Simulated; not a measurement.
# Computed paths: interstitial N in rutile TiO2, charge state -1

System: interstitial N in rutile TiO2 (charge state -1). All values below come from PBE, PAW (plane waves to 420 eV).

Settings: 72 host sites, the relaxed PBE lattice, one k-point at (0.250, 0.250, 0.250), smearing 0.01 eV, spin-restricted, no image-charge correction. Static, classical nuclei. The charge state is imposed; whether it is stable for some Fermi level was not computed. Sites that were not tried may lie lower.

Barriers: single points on a 2×2×2 k-point mesh shifted by half a step at the bands' geometries.

| Route | Start site over the lowest site run (eV) | Hop (Å) | Forward barrier (eV) | Backward barrier (eV) | Neighbours at the start | Neighbours at the saddle | Saddle order | Forward, on the band's own sampling (eV) |
|---|---|---|---|---|---|---|---|---|
| a concerted move, in which O travels most | 0.00 | 1.60 | 0.91 | 0.91 | N at 1.41; Ti at 2.04, Ti at 2.06, Ti at 2.17 Å | N at 1.35; Ti at 1.89, Ti at 2.01 Å | not checked | 0.90 |
| a concerted move, in which N travels most | 0.00 | 2.95 | 2.02 | 2.02 | O at 1.42; 2 Ti at 2.03, Ti at 2.09 Å | O at 1.75, O at 1.80; Ti at 1.81, Ti at 1.98 Å | not checked | 1.99 |

Paths come from CI-NEB runs. Of the routes that converged and passed our checks, the lowest saddle point lies 0.91 eV above the lowest of the sites run (a concerted move, in which O travels most); in the site run, N is bonded to a lattice O as an N–O pair. Other sites and other routes may lie lower.
